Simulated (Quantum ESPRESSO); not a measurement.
Worked example: self-consistent single point of TlS (R-3m, 4 atoms in the cell) in Quantum ESPRESSO.

Method: LDA (PZ), PseudoDojo fully relativistic norm-conserving (PBE) pseudopotentials (plane waves; Quantum ESPRESSO 7.5). Spin–orbit coupling is off, so the potentials are averaged to scalar-relativistic ones. They were made for PBE, and `input_dft` forces LDA on them, which is not a consistent pairing.

```
CELL_PARAMETERS angstrom
      2.04717     1.18193     7.47077
     -2.04717     1.18193     7.47077
      0.00000    -2.36386     7.47077
ATOMIC_POSITIONS crystal
  Tl 0.00000 0.00000 0.00000
  Tl 0.50000 0.50000 0.50000
  S  0.73510 0.73510 0.73510
  S  0.26490 0.26490 0.26490
```

Reference input (self-consistent single point, DFT, LDA (PZ), plane waves, GBRV 1.5 ultrasoft (LDA) pseudopotentials): ecutwfc = 40 Ry; ecutrho = 200 Ry; occupations = smearing; smearing = cold; degauss = 0.0036749 Ry; potentials = {Tl: tl_lda_v1.2.uspp.F.UPF, S: s_lda_v1.4.uspp.F.UPF}; K_POINTS = automatic 9 9 9 0 0 0; conv_thr = 1e-10 Ry; mixing_beta = 0.3. This run's input differs from it in these lines:

```diff
@@ -12,4 +12,3 @@
   ntyp = 2
-  ecutwfc = 40
-  ecutrho = 200
+  ecutwfc = 65
   occupations = 'smearing'
@@ -17,2 +16,3 @@
   degauss = 0.0036749
+  input_dft = 'pz'
 /
@@ -23,4 +23,4 @@
 ATOMIC_SPECIES
-Tl   204.3800  tl_lda_v1.2.uspp.F.UPF
-S     32.0600  s_lda_v1.4.uspp.F.UPF
+Tl   204.3800  Tl.upf
+S     32.0600  S.upf
 ATOMIC_POSITIONS angstrom
```

Output (repeated stretches shortened):

```
     Self-consistent Calculation

     iteration #  1     ecut=    65.00 Ry     beta= 0.30

---- Real-time Memory Report at c_bands before calling an iterative solver
           281 MiB given to the printing process from OS
           258 MiB allocation reported by mallinfo(arena+hblkhd)
------------------
     Minimization algorithm failed to find Fermi energy: reverting to bisection
     Possible cause: smearing is larger than the electronic band-gap.

     Threshold (ethr) on eigenvalues was too large:
     Diagonalizing with lowered threshold

---- Real-time Memory Report at c_bands before calling an iterative solver
   [... lines left out ...]
           308 MiB given to the printing process from OS
           288 MiB allocation reported by mallinfo(arena+hblkhd)
------------------

     WARNING: integrated charge=    38.00287207, expected=    38.00000000

     total energy              =    -285.83036684 Ry
     estimated scf accuracy    <          5.1E-10 Ry

     iteration # 14     ecut=    65.00 Ry     beta= 0.30

---- Real-time Memory Report at c_bands before calling an iterative solver
           308 MiB given to the printing process from OS
           288 MiB allocation reported by mallinfo(arena+hblkhd)
------------------
     End of self-consistent calculation

     the Fermi energy is     6.5997 ev

     WARNING: integrated charge=    38.00287179, expected=    38.00000000

!    total energy              =    -285.83036644 Ry
     estimated scf accuracy    <          3.4E-12 Ry
     smearing contrib. (-TS)   =       0.00001053 Ry
     internal energy E=F+TS    =    -285.83037698 Ry

     convergence has been achieved in  14 iterations

     Forces acting on atoms (cartesian axes, Ry/au):

     atom    1 type  1   force =     0.00000000    0.00000000    0.00000000
     atom    2 type  1   force =    -0.00000000    0.00000000    0.00000000
     atom    3 type  2   force =     0.00000000    0.00000000   -0.00591432
     atom    4 type  2   force =     0.00000000    0.00000000    0.00591432

     Total force =     0.008364     Total SCF correction =     0.000003

          total   stress  (Ry/bohr**3)                   (kbar)     P=      -60.33
  -0.00039326  -0.00000000  -0.00000000          -57.85       -0.00       -0.00
   0.00000000  -0.00039326  -0.00000000            0.00      -57.85       -0.00
   0.00000000   0.00000000  -0.00044373            0.00        0.00      -65.27

   JOB DONE.
```

The run converged in 14 iterations. Against the reference run the pressure goes from -6.90 to -6.03 GPa and the largest force goes from 0.163 to 0.152 eV/Å. The full log also holds: “WARNING: integrated charge=    38.00041405, expected=    38.00000000”. The full log also holds: “WARNING: integrated charge=    38.00014834, expected=    38.00000000”.

The starting cell comes from a database of computed structures (which also holds hypothetical and non-ambient phases and stackings), without a prior relaxation at this level. Its lattice was rescaled by a random factor within 2.5 % of one. With a pressure of about -6 GPa the cell is away from its equilibrium volume at this level. The run gives no clean gap (levels at the Fermi energy touch, overlap or are partly filled at this smearing), which alone does not show that the compound is a metal.

Cost on one core of a shared machine: roughly 8 min.
